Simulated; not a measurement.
CdS (model structure, started from the h-BN type, P6₃/mmc, No. 194, 4 atoms in the cell) was calculated with PBEsol (PAW).

Settings: plane-wave cutoff 520 eV, 12×12×4 k mesh (along the axes of the cell as run), Fermi–Dirac smearing 0.01 eV, scalar-relativistic PAW data made under PBE.

Cell (relaxed at this level):

```
CdS
1.0
    4.37187     0.00000     0.00000
   -2.18594     3.78615     0.00000
    0.00000     0.00000     5.67772
Cd S
2 2
Direct
  0.33333   0.66667   0.25000
  0.66667   0.33333   0.75000
  0.33333   0.66667   0.75000
  0.66667   0.33333   0.25000
```

Task: What does this level give for the band gap?

Result: 
- band gap = 0.88 eV (on the SCF k mesh)

Note: the relaxation could raise the start's symmetry but not lower it, so the cell can be a saddle point; the layers drew together in the relaxation, so that Cd and S also bond across them and the cell is no longer a weakly bound layered one like h-BN.

Spin–orbit coupling is not included.

Computed values are for the static lattice.

A model structure was made by putting elements into a prototype or built by hand; it is no filed structure, need not be a known phase, and can be a saddle point held by its symmetry.
